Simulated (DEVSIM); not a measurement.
Device: TiN/La2O3/SiO2/n-Si capacitor, at 300 K.

```csv
layer (left to right),material,thickness (nm),Nd (cm⁻³)
1,La2O3,17.0,-
2,SiO2,0.670,-
3,Si,8900,4.2e15
```

Metal gate on the left, work function 4.7 eV. Fixed charge at the semiconductor interface 2.2e11 cm⁻² (in units of +e); no interface traps.

This is a model device: material constants are rounded textbook-type values typed into the input, and sizes, dopings and lifetimes were drawn at random. Values at 300 K.

| parameter | La2O3 | SiO2 | Si |
|---|---|---|---|
| gap (eV) | 5.8 | 9 | 1.124 |
| affinity (eV) | 1.8 | 0.9 | 4.05 |
| permittivity | 27 | 3.9 | 11.7 |
| Nc (cm⁻³) | - | - | 2.86e19 |
| Nv (cm⁻³) | - | - | 3.1e19 |

Model (solved in DEVSIM): 1D Poisson equation in equilibrium, Boltzmann statistics, complete ionisation; no quantum confinement or tunnelling. Metal contacts follow the ideal Schottky-Mott rule: no Fermi-level pinning, no interface dipoles.

The interface trap density was swept, all else fixed.

```json
[
 {"interface trap density (cm^-2 eV^-1)": "0", "flat-band voltage (V)": "0.39", "threshold voltage (band bending 2φF) (V)": "-0.30", "minimum of the low-frequency capacitance (μF/cm²)": "0.0253"},
 {"interface trap density (cm^-2 eV^-1)": "1e10", "flat-band voltage (V)": "0.39", "threshold voltage (band bending 2φF) (V)": "-0.30", "minimum of the low-frequency capacitance (μF/cm²)": "0.0269"},
 {"interface trap density (cm^-2 eV^-1)": "1e11", "flat-band voltage (V)": "0.39", "threshold voltage (band bending 2φF) (V)": "-0.31", "minimum of the low-frequency capacitance (μF/cm²)": "0.0404"},
 {"interface trap density (cm^-2 eV^-1)": "3e11", "flat-band voltage (V)": "0.40", "threshold voltage (band bending 2φF) (V)": "-0.32", "minimum of the low-frequency capacitance (μF/cm²)": "0.0694"},
 {"interface trap density (cm^-2 eV^-1)": "1e12", "flat-band voltage (V)": "0.44", "threshold voltage (band bending 2φF) (V)": "-0.35", "minimum of the low-frequency capacitance (μF/cm²)": "0.160"},
 {"interface trap density (cm^-2 eV^-1)": "2e12", "flat-band voltage (V)": "0.49", "threshold voltage (band bending 2φF) (V)": "-0.40", "minimum of the low-frequency capacitance (μF/cm²)": "0.264"}
]
```

From the first row to the last the flat-band voltage goes from 0.39 to 0.49. From the first row to the last the threshold voltage (band bending 2φF) goes from -0.30 to -0.40.
